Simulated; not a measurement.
Base system: PbTiO₃ in the cubic perovskite structure (space group Pm-3m, No. 221).

```
PbTiO3
1.0
    3.91924     0.00000     0.00000
    0.00000     3.91924     0.00000
    0.00000     0.00000     3.91924
Pb Ti O
1 1 3
Direct
  0.00000   0.00000   0.00000
  0.50000   0.50000   0.50000
  0.00000   0.50000   0.50000
  0.50000   0.50000   0.00000
  0.50000   0.00000   0.50000
```

All numbers come from PBEsol (PAW, no spin-orbit coupling).

One change was made to it. Results:

```
quantity        base       after
--------  ----------  ----------
density   8.36 g/cm³  9.10 g/cm³
band gap     1.57 eV        zero
```

Question: Which of these changes matches the shifts?
A. Pb → Re
B. O → F
C. Ti → Cr

Answer: C, Ti → Cr. For comparison, the density in the other runs: O → F gives 7.16 g/cm³; Pb → Re gives 8.70 g/cm³.

Spin-orbit coupling, missing from the scalar runs, can matter with Pb. Stability against distortions was not tested. As relaxed here, TiPbF3 and TiReO3 are hypothetical phases, not in the database extracts checked. For CrPbO3 in this form, whether it has been made was not checked. No Hubbard U is applied and the magnetic state is the run's own (CrPbO3 ferromagnetic); small cells can't hold the antiferromagnetic order that many such compounds have, so gaps and moments can be off. Spin-polarised in the final run: CrPbO3; the other runs are not. An odd electron count without spin: TiPbF3 and TiReO3. Many cubic perovskites are stable only at high temperature; tilts and polar distortions were not tested. TiPbF3 has a high density of states at the Fermi level and may be magnetic at this level. This is not the structure that PbTiO3 has at room temperature and ambient pressure.
